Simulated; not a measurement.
## BaTiO3, point defects

Take a 10-atom supercell of BaTiO₃ (space group P4mm, No. 99; a = 3.9728 Å, c = 4.1123 Å) at its relaxed geometry as the base.

One neutral defect a cell, atoms relaxed at fixed cell.

The values are results of r2SCAN, scalar-relativistic without spin-orbit coupling, earlier PAW set, not measurements.

```tsv
change	largest displacement of a host atom from its site in the perfect cell	energy gained by relaxation	pressure
perfect supercell	–	–	0.0 GPa
C on a O site, symmetric start	0.24 Å	0.56 eV	4.9 GPa
Cd on a Ti site	…	–	…
In on a Ti site, symmetric start	0.25 Å	1.47 eV	12.8 GPa
O on a Ti site (antisite), symmetric start	0.32 Å	2.58 eV	12.5 GPa
```

Complete the table.


- Cd on a Ti site, largest displacement of a host atom from its site in the perfect cell: 0.27 Å
- Cd on a Ti site, pressure: 11.7 GPa

The magnetic state is the one reached from the starting moments; the real material's order can differ, and small cells can't hold many antiferromagnetic ones. The cell is small, so the values are those of an ordered compound at a high defect concentration; dilute-limit values will differ. A case with no gap was solved on a k-mesh chosen for an insulator, which is coarse for it. Defects with a symmetric start kept the site's symmetry and may sit on a saddle; the others started slightly shaken. Seeded moments were not kept for Cd on a Ti site and O on a Ti site (antisite). No Hubbard U is applied, and correlation can decide whether such a compound is a metal. Spin-polarised in the final run: C on a O site, Cd on a Ti site, In on a Ti site and O on a Ti site (antisite); the other runs are not.
